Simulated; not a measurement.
## InAs: response to strain

The reference is InAs in the zinc blende structure (space group F-43m, No. 216; a = 6.186 Å). Axes: x, y, z lie along the cube axes.

Strains are applied to the cell and any free atomic positions relax; under biaxial strain the out-of-plane vector relaxes too; under stress the whole cell relaxes.

All numbers come from an electronic-structure code, PBE, PAW, cutoff 420 eV, no spin-orbit coupling.

Notes on the quantities. pressure: mean of the normal stresses, compression positive; energy relative to the base: free energy F.

| change | pressure | space group | volume per atom | energy relative to the base |
|---|---|---|---|---|
| base | 0.0 GPa | F-43m (No. 216) | 29.59 Å³ | 0 meV/atom |
| biaxial strain +0.56 %, plane normal [001], relaxed out of plane | -0.2 GPa | I-4m2 (No. 119) | 29.75 Å³ | +0.4 meV/atom |
| biaxial strain +0.70 %, plane normal [110], relaxed out of plane | -0.5 GPa | Imm2 (No. 44) | 29.89 Å³ | +0.9 meV/atom |
| isotropic strain −2.38 % | 4.2 GPa | F-43m (No. 216) | 27.53 Å³ | +25 meV/atom |
| isotropic strain −2.03 % | 3.5 GPa | F-43m (No. 216) | 27.83 Å³ | +18 meV/atom |
| isotropic strain +2.81 % | -3.3 GPa | F-43m (No. 216) | 32.16 Å³ | +29 meV/atom |
| uniaxial strain ε_xx = −0.96 % | 0.5 GPa | I-4m2 (No. 119) | 29.31 Å³ | +0.6 meV/atom |
| uniaxial strain ε_yy = −0.15 % | 0.1 GPa | I-4m2 (No. 119) | 29.55 Å³ | 0.0 meV/atom |
| tensor shear ε_xy = +0.96 % | 0.0 GPa | Imm2 (No. 44) | 29.59 Å³ | +1.1 meV/atom |
| uniaxial stress, 8 GPa compression along x | – | I-4m2 (No. 119) | 22.56 Å³ | +0.332 eV/atom |

A biaxial case was relaxed in a doubled cell and then solved in the primitive one. A case with no gap was solved on a k-mesh chosen for an insulator, which is coarse for it. Stability under load was not tested beyond the relaxation. The final runs are not spin-polarised. Under uniaxial stress, 8 GPa compression along x the cell changed shape so far that it is another structure.
